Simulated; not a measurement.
# ZnAu with two functionals, 5 layers

The reference is ZnAu in the CsCl type structure (space group Pm-3m, No. 221; a = 3.187 Å). Axes: x, y, z lie along the cube axes.

(Cell as relaxed with PBE.)

Levels (PAW): PBE (420 eV, scalar-relativistic without spin-orbit coupling); PBEsol (420 eV, without spin-orbit coupling).

Each level relaxes its own structure.

```json
[
 {"base": "volume per atom", "PBE": "16.18 Å³", "PBEsol": "15.31 Å³"},
 {"base": "lattice parameter a", "PBE": "3.187 Å", "PBEsol": "3.129 Å"},
 {"base": "band gap", "PBE": "zero", "PBEsol": "zero"}
]
```

One thing is altered: a free-standing slab of 5 layers (10 atoms, 2 a layer) is cut normal to [110], with 15 Å of vacuum and the in-plane cell held at bulk.

```json
[
 {"quantity": "excess energy per area of both faces (slab less bulk energy over the cell's area: twice a surface energy) (uncertain by up to 0.1 J/m²)", "PBE": "1.5 J/m²", "PBEsol": "2.0 J/m²"},
 {"quantity": "shortest interatomic distance", "PBE": "2.727 Å", "PBEsol": "2.683 Å"}
]
```

PBE's excess energy per area of both faces lies 0.5 J/m² below PBEsol's; PBE's shortest interatomic distance lies 0.044 Å above PBEsol's (1.7 %). Neither level is exact; PBEsol is the comparison here, not a measurement.

The excess energy carries the mismatch between the slab's and the bulk's meshes. Whether these cells are dynamically stable was not tested.
